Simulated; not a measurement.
Worked calculations on one periodic cell of amorphous silicon-doped hafnia (Hf$_{18}$O$_{38}$Si): Hf18O38Si, 57 atoms, volume 742.5 Å³, made by a melt-quench on the CHGNet potential and relaxed with DFT. O atoms were pushed apart under 1.9 Å during the dynamics, to hinder bonds among them. It is a model cell: composition and starting density were chosen by hand, and all elements were melted together. Cycles of charging were run to anneal it. Computed with PBE, scalar-relativistic without spin-orbit coupling (plane waves to 420 eV, PAW). Sampling: a 2×2×2 Γ-centred mesh; Fermi-Dirac width 0.02 eV; no spin polarisation. Its volume was held where the quench left it, its shape was free, and it stands at a mean pressure of -2.1 GPa with stress components up to 2.1 GPa; the relaxation ran on the zone centre alone. Its density went from a set 8.61 to 8.61 g/cm³. The cell is small and was quenched far faster than a real film, so it is one sample of the glass.

Q: Count formal charges (Hf +4, O -2, Si +4). What does the count lead one to expect at the Fermi level, and what does the calculation give?

A: 18 × (+4) + 38 × (-2) + 1 × (+4) = 0. The charges balance, so the anion-derived valence states can be full and a gap can open. On this mesh the highest filled and lowest empty level lie 3.92 eV apart, the PBE gap of this cell, with a localised state at one edge or both.

Four energies for an added electron at PBE on the zone centre alone (charged cells in a uniform background, spin-polarised): neutral at the neutral geometry -305272.845 eV; charged at the neutral geometry -305257.398 eV; charged and relaxed -305257.543 eV; neutral at the charged geometry -305272.449 eV.

Q: Find the two relaxation energies and their sum, the reorganisation energy.

A: On charging: -305257.398 − (-305257.543) = 0.145 eV. On discharging: -305272.449 − (-305272.845) = 0.396 eV. The sum is 0.541 eV. The carrier's level spreads over 17 of the 57 atoms' worth, so it counts as partly localised, most on one Hf atom with neighbours O 1.96 Å, O 2.08 Å, O 2.11 Å, O 2.13 Å, O 2.16 Å, O 2.24 Å (neutral geometry). The values are uncorrected: the image energy of a point charge in this cell, about 2.3 eV before screening, is screened by electrons alone at the fixed geometry and by ions too after relaxing, and the carrier can be spread before it relaxes, so each term can be off by up to that value times 1/ε∞, some tenths of an eV. PBE's self-interaction favours spread-out carriers, so a hybrid can localise more.

Four energies for a hole at PBE on the zone centre alone (charged cells in a uniform background, spin-polarised): neutral at the neutral geometry -305272.845 eV; charged at the neutral geometry -305284.297 eV; charged and relaxed -305284.518 eV; neutral at the charged geometry -305272.279 eV.

Q: Find the two relaxation energies and their sum, the reorganisation energy.

A: On charging: -305284.297 − (-305284.518) = 0.221 eV. On discharging: -305272.279 − (-305272.845) = 0.566 eV. The sum is 0.787 eV. The carrier's level spreads over 4 of the 57 atoms' worth, so it counts as localised, most on one O atom with neighbours Hf 1.96 Å, Hf 2.01 Å (neutral geometry). The values are uncorrected: the image energy of a point charge in this cell, about 2.3 eV before screening, is screened by electrons alone at the fixed geometry and by ions too after relaxing, and the carrier can be spread before it relaxes, so each term can be off by up to that value times 1/ε∞, some tenths of an eV. PBE's self-interaction favours spread-out carriers, so a hybrid can localise more.
